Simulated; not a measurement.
**A computed series for ScAl3: response to strain**

Consider ScAl3 in the Cu3Au type structure (space group Pm-3m, No. 221; relaxed with 0.1 eV smearing).

```xyz
4
Lattice="4.1067 0.0000 0.0000 0.0000 4.1067 0.0000 0.0000 0.0000 4.1067" Properties=species:S:1:pos:R:3 pbc="T T T"
Sc     0.0000     0.0000     0.0000
Al     0.0000     2.0533     2.0533
Al     2.0533     0.0000     2.0533
Al     2.0533     2.0533     0.0000
```

Cartesian axes are those of the cell as printed.

Strains are applied to the cell and any free atomic positions relax.

Method: PBE, no spin-orbit coupling.

Notes on the quantities. energy relative to the base: free energy F; pressure: mean of the normal stresses, compression positive.

| change | energy relative to the base | shortest interatomic distance | pressure |
|---|---|---|---|
| base | 0 meV/atom | 2.904 Å | 0.0 GPa |
| tensor shear ε_xy = +1.00 % | +1.5 meV/atom | 2.875 Å | 0.1 GPa |
| tensor shear ε_xy = +1.67 % | +4.2 meV/atom | 2.855 Å | 0.1 GPa |
| tensor shear ε_xy = +2.00 % | +6.1 meV/atom | 2.846 Å | 0.2 GPa |
| tensor shear ε_xy = +0.33 % | +0.2 meV/atom | 2.894 Å | 0.0 GPa |
| tensor shear ε_xy = +0.67 % | +0.7 meV/atom | 2.884 Å | 0.0 GPa |
| tensor shear ε_xy = +1.33 % | +2.7 meV/atom | 2.865 Å | 0.1 GPa |

No phonon test of stability was made. The final runs are not spin-polarised.
